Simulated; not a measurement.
Functionals compared on the (101) surface of C54 TiSi2 (indices for the conventional orthorhombic cell with its axes ordered a < b < c, not the common setting with b shortest) in its 1x1 cell (cut with top plane 4 Si + 2 Ti, bottom plane 4 Si + 2 Ti), outermost plane spacing 2.10 Å in the ideal cut, in the program (plane waves, PAW). The structure was relaxed with PBE; the other rows are single points on it, each with its references at the same level. Cutoff 420 eV (500 eV for r2SCAN).

Set-up: 36 atoms, Si24Ti12, 10.5 Å thick at the start (thin: gaps and levels are the slab's own); mesh 8x5x1; 0.1 eV smearing; dipole correction on; all atoms relaxed; symmetry of the start imposed; no spin, no spin-orbit, no U. These notes are the PBE run's.

| functional | surface energy (J/m²) | work function of the top face (eV) | rough cost of the single point |
|---|---|---|---|
| PBE | 1.83 | 4.19 | – |
| LDA | 2.13 | 4.43 | about 3 core-minutes (a rough figure) |
| PBEsol | 2.07 | 4.26 | roughly 4 core-minutes |
| RPBE | 1.68 | 4.08 | roughly 3 core-minutes |
| r2SCAN | 1.92 | 4.23 | about 7 core-minutes (a rough figure) |

The program is a quantum-chemistry and plane-wave code.
